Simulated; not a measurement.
Functionals compared on H on the 1x1 (001) (indexed on the two-atom tetragonal cell) surface of TiAl (cut with top plane Al), one in a 2x2 cell, started at the site 'top Al', in the program (plane waves, PAW). The structure was relaxed with PBE; the other rows are single points on it, each with its references at the same level. Cutoff 420 eV (500 eV for r2SCAN).

Set-up: 21 atoms, 7.9 Å thick at the start under the adsorbate (thin: gaps and levels are the slab's own); mesh 5x5x1; 0.1 eV smearing; dipole correction on; 8 atoms held, the rest relaxed; start symmetry kept, larger cells not searched; no spin, no spin-orbit, no U, no dispersion correction. At the end it is bonded to Al. In PBE it is, or lies within 0.03 eV of, the lowest of the starts that converged. These notes are the PBE run's. Adsorption energies are against ½ H2(g). A negative adsorption energy means that the adsorbate is more stable on the surface than in its reference.

```json
[
 {"functional": "PBE", "adsorption energy (eV)": "-0.26", "work function of the top face (eV)": "4.49", "change of the work function (eV)": "0.36", "rough cost of the single point": "–"},
 {"functional": "RPBE", "adsorption energy (eV)": "-0.19", "work function of the top face (eV)": "4.42", "change of the work function (eV)": "0.37", "rough cost of the single point": "about 21 core-seconds (a rough figure)"},
 {"functional": "r2SCAN", "adsorption energy (eV)": "___", "work function of the top face (eV)": "___", "change of the work function (eV)": "___", "rough cost of the single point": "about 40 core-seconds (a rough figure)"}
]
```

**Question.** Some entries are withheld; supply them.

**Answer.** 
- r2SCAN, adsorption energy (eV): -0.31
- r2SCAN, work function of the top face (eV): 4.52
- r2SCAN, change of the work function (eV): 0.38

The program is a first-principles code.
